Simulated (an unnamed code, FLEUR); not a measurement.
A FLEUR input for a self-consistent single point of LuN (Fm-3m, 2 atoms in the cell) (DFT, LDA (Vosko-Wilk-Nusair), all-electron FLAPW (FLEUR), scalar-relativistic valence with spin-orbit coupling in second variation):

Input of the input generator:

```
LuN crystal
&input film=f /
0.0000000000 4.5179402112 4.5179402112
4.5179402112 -0.0000000000 4.5179402112
4.5179402112 4.5179402112 -0.0000000000
1.0
1.0 1.0 1.0

2
71 0.0000000000 0.0000000000 0.0000000000
7 0.5000000000 0.5000000000 0.5000000000

&comp jspins=1 /
&exco xctyp='vwn' /
&kpt div1=8 div2=8 div3=8 gamma=t /
&soc 0.0 0.0 /
&end /
```

```xml
<?xml version="1.0" encoding="UTF-8" standalone="no"?>
<fleurInput fleurInputVersion="0.39">
   <comment>
      LuN crystal                                                                                         
   </comment>
   <calculationSetup>
      <cutoffs Kmax="4.0" Gmax="16.0" GmaxXC="16.0" numbands="0"/>
      <scfLoop itmax="80" minDistance="0.00001" maxIterBroyd="15" imix="Anderson" alpha="0.05" precondParam="0.0" spinf="2.0"/>
      <coreElectrons ctail="T" frcor="F" kcrel="0" coretail_lmax="0"/>
      <xcFunctional name="vwn" relativisticCorrections="F"/>
      <magnetism jspins="1"/>
      <soc l_soc="T" theta="0.0" phi="0.0" spav="F"/>
      <expertModes spex="0" secvar="F"/>
      <geometryOptimization l_f="F" forcealpha="1.0" forcemix="BFGS" epsdisp="0.00001" epsforce="0.00001"/>
      <ldaU l_linMix="F" mixParam="0.05" spinf="1.0"/>
   </calculationSetup>
   <cell>
      <bzIntegration valenceElectrons="30.0" mode="hist" fermiSmearingEnergy="0.00183747">
         <kPointListSelection listName="default-1"/>
         <!-- k-points included here -->
         <xi:include xmlns:xi="http://www.w3.org/2001/XInclude" href="kpts.xml"> </xi:include>
      </bzIntegration>
      <!-- symmetry operations included here -->
      <xi:include xmlns:xi="http://www.w3.org/2001/XInclude" href="sym.xml"> </xi:include>
      <bulkLattice scale="1.0">
         <bravaisMatrix>
            <row-1>    0.0000000000000000     4.5179402112000000     4.5179402112000000</row-1>
            <row-2>    4.5179402112000000     0.0000000000000000     4.5179402112000000</row-2>
            <row-3>    4.5179402112000000     4.5179402112000000     0.0000000000000000</row-3>
         </bravaisMatrix>
      </bulkLattice>
   </cell>
   <atomSpecies>
      <species name="Lutetium (Lu)" element="Lu" atomicNumber="71">
         <mtSphere radius="2.63" gridPoints="925" logIncrement="0.014"/>
         <atomicCutoffs lmax="10" lnonsphr="8"/>
         <electronConfig flipSpins="F">
            <coreConfig>(1s1/2) (2s1/2) (2p1/2) (2p3/2) (3s1/2) (3p1/2) (3p3/2) (4s1/2) (3d3/2) (3d5/2) (4p1/2) (4p3/2) (4d3/2) (4d5/2)</coreConfig>
            <valenceConfig>(5s1/2) (5p1/2) (5p3/2) (6s1/2) (4f5/2) (4f7/2) (5d3/2) (5d5/2)</valenceConfig>
            <stateOccupation state="(5d3/2)" spinUp="0.2" spinDown="0.2"/>
            <stateOccupation state="(5d5/2)" spinUp="0.3" spinDown="0.3"/>
         </electronConfig>
         <energyParameters s="6" p="6" d="5" f="4"/>
         <lo type="SCLO" l="0" n="5" eDeriv="0"/>
         <lo type="SCLO" l="1" n="5" eDeriv="0"/>
      </species>
      <species name="Nitrogen (N)" element="N" atomicNumber="7">
         <mtSphere radius="1.49" gridPoints="527" logIncrement="0.02"/>
         <atomicCutoffs lmax="6" lnonsphr="4"/>
         <electronConfig flipSpins="F">
            <coreConfig>(1s1/2)</coreConfig>
            <valenceConfig>(2s1/2) (2p1/2) (2p3/2)</valenceConfig>
            <stateOccupation state="(2p1/2)" spinUp="0.5" spinDown="0.5"/>
            <stateOccupation state="(2p3/2)" spinUp="1.0" spinDown="1.0"/>
         </electronConfig>
         <energyParameters s="2" p="2" d="3" f="4"/>
      </species>
   </atomSpecies>
   <atomGroups>
      <atomGroup species="Lutetium (Lu)">
         <relPos label="                   1">.0000000000 .0000000000 .0000000000</relPos>
         <force calculate="T" relaxXYZ="TTT"/>
      </atomGroup>
      <atomGroup species="Nitrogen (N)">
         <relPos label="                   2">1.000/2.000 1.000/2.000 1.000/2.000</relPos>
         <force calculate="T" relaxXYZ="TTT"/>
      </atomGroup>
   </atomGroups>
   <output dos="F" band="F" slice="F">
      <checks vchk="F" cdinf="F"/>
      <bandDOS minEnergy="-.5*Htr" maxEnergy="0.5*Htr" sigma="0.015" storeEVData="T"/>
      <vacuumDOS vacdos="F" integ="F" star="F" nstars="0" locx1="0.0" locy1="0.0" locx2="0.0" locy2="0.0" nstm="0" tworkf="0.0"/>
      <unfoldingBand unfoldBand="F" supercellX="1" supercellY="1" supercellZ="1"/>
      <plotting iplot="0" polar="F">
         <plot TwoD="T" vec1="  1.0  0.0  0.0" vec2="  0.0  1.0  0.0" vec3="  0.0  0.0  1.0" zero="  0.0  0.0  0.0" file="plot"/>
      </plotting>
      <chargeDensitySlicing numkpt="0" minEigenval="0.0" maxEigenval="0.0" nnne="0" pallst="F"/>
      <specialOutput eonly="F"/>
      <magneticCircularDichroism mcd="F" energyLo="-10.0" energyUp="0.0"/>
   </output>
  <!-- We include the file relax.xml here to enable relaxations (see documentation) -->
  <xi:include xmlns:xi="http://www.w3.org/2001/XInclude" href="relax.xml"> <xi:fallback/> </xi:include>
</fleurInput>
```

Translate this input to the unnamed code.

One input that does it (others would too):

Unnamed-code input:
```yaml
# LuN
crystal:
  lattice:
    - [0.00000000, 2.39079100, 2.39079100]
    - [2.39079100, 0.00000000, 2.39079100]
    - [2.39079100, 2.39079100, 0.00000000]
  atoms:
    - { symbol: Lu, position_ang: [0.00000000, 0.00000000, 0.00000000] }
    - { symbol: N, position_ang: [2.39079100, 2.39079100, 2.39079100] }
kpoints:
  mp_grid:
    grid: [8, 8, 8]
hamiltonian:
  xc: lda
  pseudopotentials:
    paw: { folder: ./paw }
    kind: paw_fr
magnetization:
  noncollinear: true
  spin_orbit: true
scf:
  occupations:
    method: fermi_dirac
    width: 0.05 eV
output:
  forces: true
  eigenvalues: true
  stress: true
```

Basis settings and potentials, where a program has them, do not carry over. This input uses DFT, LDA (PW92) with spin-orbit coupling, plane waves, PAW files made with PBE. LDA parametrisations can differ slightly between programs.

The starting cell comes from a database of computed structures (which also holds hypothetical and non-ambient phases and stackings), without a prior relaxation at this level. Its lattice was rescaled by a random factor within 2.5 % of one.
